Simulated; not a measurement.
## ZrS2: transverse stress against strain

ZrS2 (1T layered, P-3m1, 20.475 Å³/atom at rest, c along z) under a strain ε along c (axis z), the other axes held. PBEsol-D3(BJ) in a plane-wave DFT program (PAW, default set), 420 eV, 11×11×6 Γ-centred mesh, Fermi-Dirac smearing 0.05 eV; ions are relaxed within the symmetry of each cell. Stress is positive for a compressed cell.

Here s stands for strain and y for stress xx.

| strain (%) | stress xx (GPa) |
|---|---|
| -3.00 | ? |
| -1.50 | 0.25 |
| -1.00 | 0.15 |
| -0.50 | 0.07 |
| 0.00 | 0.00 |
| 0.50 | -0.06 |
| 1.00 | -0.10 |
| 1.50 | -0.15 |

**Question.** Fit y against s with a straight line, and predict the withheld value at s = -3.00.

**Answer.** Means: s 0, y 0.023. About the means, the sum of products is -0.91500 and the sum of squares of s is 7.0000; the slope is their ratio. Least squares gives y = 0.023 - 0.1307·s. Residuals (row less fit): 0.031, -0.004, -0.018, -0.023, -0.018, 0.008, 0.023; standard error 0.023 (degrees of freedom: 5). The slope gives the elastic constant C13 = 13.1 ± 0.9 GPa. At the withheld row, y = 0.023 - 0.1307 × (-3.0) = 0.415 GPa. The calculation gives 0.54 GPa, 0.125 GPa above the prediction (18.1 % of the range of y in the table). The row lies outside the fitted rows, so this is an extrapolation. From the scatter of the fitted rows alone, a prediction at this place has a standard error of 0.036 GPa, so the miss is 3.5 times that.

One order more, fitted to all 13 runs of the series, follows each within 0.02, so the miss is the next term of a smooth law. Rows are the converged runs of the series near zero and its far end; series whose fitted rows scatter by over a few per cent of the range, as at a crossing or softening among them, aren't shown in this form. Most that stay on the fit to the last digits aren't either.
